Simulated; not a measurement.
Gap of zinc blende ZnS, (111) cell, strained to ZnSe (held in plane at the lattice of ZnSe), on one geometry relaxed at PBE.

Methods: r2SCAN (plane waves to 500 eV, PAW); HSE06 (plane waves to 420 eV, PAW). Geometries and values that name no level are of the first. No spin–orbit coupling. Its k-point mesh 9×9×4, Fermi–Dirac width 0.01 eV. HSE06 ran on meshes of its own (6×6×2); its edges and gaps are taken over the mesh and over extra points off it, mostly where PBE has its edges.

```tsv
level	gap (eV)
r2SCAN	(withheld)
HSE06	2.61
```

What belongs in the gaps?


- r2SCAN, gap (eV): 1.97
